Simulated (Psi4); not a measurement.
Psi4 1.11, BP86/def2-svp: Zr(OMe)2(NH2)(Me) (C[O][Zr]([CH3])([NH2])[O]C), 18 atoms. The geometry is a generated start, not checked to be a minimum at this level.

```json
{
  "task": "energy",
  "method": "bp86",
  "basis": "def2-svp",
  "memory": "3 GB",
  "maxiter": "100",
  "keys_of_the_molecule_block": "symmetry c1",
  "scf_type": "df (default)",
  "guess": "auto, which took SAD (default)",
  "scf_initial_accelerator": "adiis (default)",
  "e_convergence": "1e-06 (default)",
  "d_convergence": "1e-06 (default)",
  "dft_radial_points": "75 (default)",
  "dft_spherical_points": "302 (default)",
  "effective_core_potentials": "those of the basis set, past Kr",
  "basis_functions": "170",
  "grid_points": "384176"
}
```

```xyz
18

Zr     0.4739     0.0870     0.1562
O     -1.0882    -0.4306    -0.8052
C     -2.3486    -0.4126    -0.2043
H     -2.5591     0.5746     0.2532
H     -3.1193    -0.6068    -0.9652
H     -2.4301    -1.1972     0.5712
O      2.0088    -0.6441    -0.6999
C      1.9315    -0.4071    -2.0766
H      1.8689     0.6835    -2.2909
H      2.8343    -0.7977    -2.5702
H      1.0502    -0.9209    -2.5188
N      0.4442     2.1202     0.3391
H      0.0543     2.5402     1.1894
H      0.0783     2.6732    -0.4470
C      0.2357    -0.7031     2.2355
H      0.0804    -1.7981     2.2222
H     -0.6346    -0.2541     2.7449
H      1.1194    -0.5066     2.8666
```

Charge 0 and multiplicity 1 are set for this test and not shown to be the ground state.

One run each on 2 threads. Values of diis_max_vecs tried: 3, 6, 10 (default), 20.

Q: Predict the course of the SCF iterations along this series.

A: Fewest SCF iterations, within one of each other: 10 (default) with 12, 20 with 12. The count rises to 46 at 3. All converge to one solution.

```
diis_max_vecs  SCF iterations            end
-------------  --------------  -------------
3                          46  same solution
6                          14  same solution
10 (default)               12  same solution
20                         12  same solution
```
